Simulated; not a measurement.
A 96-atom cell of P on the W site in WP2 (Cmc2_1), charge 0, off equilibrium (a step of a relaxation). Calculation: PBE, PAW (plane waves to 420 eV). 3×3×4 shifted k-points, no spin polarisation. The relaxation began from host sites. No random moves were made, so the site's symmetry is held.

```
96
Lattice="12.748 0.000 0.000 0.000 11.216 0.000 0.000 0.000 10.007" Properties=species:S:1:pos:R:3 pbc="T T T"
P      0.000     0.799     4.421
P      0.000     2.202     1.025
P      0.000     8.976     3.502
P      0.000    10.460     1.923
P      1.591     3.392     3.466
P      1.599     4.864     1.850
P      1.611     6.389     4.448
P      1.590     7.798     0.967
P      0.000     4.435    -0.142
W      0.000     6.661     2.579
W      1.616     1.057     2.515
W      1.590    10.153     0.009
P      0.000     0.762     9.413
P      0.000     2.273     6.017
P      0.000     8.969     8.496
P      0.000    10.442     6.904
P      1.723     3.318     8.515
P      1.576     4.829     6.952
P      1.650     6.351     9.344
P      1.627     7.898     6.006
W      0.000     4.569     5.012
W      0.000     6.697     7.481
W      1.613     1.036     7.498
W      1.604    10.187     4.997
P      3.204     0.792     4.423
P      3.214     2.262     0.992
P      3.196     8.956     3.507
P      3.192    10.434     1.919
P      4.785     3.338     3.519
P      4.809     4.834     1.944
P      4.776     6.391     4.439
P      4.788     7.884     1.020
W      3.301     4.572     0.006
W      3.196     6.651     2.526
W      4.790     1.046     2.507
W      4.782    10.170     0.004
P      3.195     0.775     9.418
P      3.201     2.264     6.018
P      3.190     8.949     8.506
P      3.193    10.428     6.918
P      4.823     3.317     8.495
P      4.802     4.808     6.920
P      4.806     6.425     9.420
P      4.798     7.897     6.004
W      3.191     4.551     5.032
W      3.226     6.657     7.488
W      4.792     1.032     7.504
W      4.787    10.180     5.006
P      6.374     0.793     4.423
P      6.374     2.271     1.003
P      6.374     8.962     3.511
P      6.374    10.434     1.917
P      7.963     3.338     3.519
P      7.939     4.834     1.944
P      7.971     6.391     4.439
P      7.960     7.884     1.020
W      6.374     4.568     0.005
W      6.374     6.673     2.533
W      7.958     1.046     2.507
W      7.966    10.170     0.004
P      6.374     0.783     9.427
P      6.374     2.271     6.012
P      6.374     8.943     8.514
P      6.374    10.421     6.924
P      7.925     3.317     8.495
P      7.946     4.808     6.920
P      7.942     6.425     9.420
P      7.950     7.897     6.004
W      6.374     4.563     5.004
W      6.374     6.656     7.495
W      7.956     1.032     7.504
W      7.961    10.180     5.006
P      9.543     0.792     4.423
P      9.534     2.262     0.992
P      9.552     8.956     3.507
P      9.556    10.434     1.919
P     11.157     3.392     3.466
P     11.149     4.864     1.850
P     11.137     6.389     4.448
P     11.158     7.798     0.967
W      9.447     4.572     0.006
W      9.552     6.651     2.526
W     11.132     1.057     2.515
W     11.158    10.153     0.009
P      9.553     0.775     9.418
P      9.546     2.264     6.018
P      9.558     8.949     8.506
P      9.555    10.428     6.918
P     11.024     3.318     8.515
P     11.172     4.829     6.952
P     11.098     6.351     9.344
P     11.121     7.898     6.006
W      9.557     4.551     5.032
W      9.522     6.657     7.488
W     11.134     1.036     7.498
W     11.144    10.187     4.997
```

Q: Which atoms (counted from 1) feel the largest forces, and how much energy is released by the end of this relaxation?

A: 
```json
[
 {"atom": "P9", "Fx": "0.00", "Fy": "-2.08", "Fz": "-1.48", "size (eV/Å)": "2.55"},
 {"atom": "P17", "Fx": "-0.58", "Fy": "0.47", "Fz": "0.52", "size (eV/Å)": "0.91"},
 {"atom": "P89", "Fx": "0.58", "Fy": "0.47", "Fz": "0.52", "size (eV/Å)": "0.91"},
 {"atom": "W22", "Fx": "0.00", "Fy": "-0.53", "Fz": "0.12", "size (eV/Å)": "0.55"},
 {"atom": "W81", "Fx": "0.47", "Fy": "-0.09", "Fz": "-0.04", "size (eV/Å)": "0.48"},
 {"atom": "W33", "Fx": "-0.47", "Fy": "-0.09", "Fz": "-0.04", "size (eV/Å)": "0.48"}
]
```
Relaxation lowers the energy by 0.99 eV.
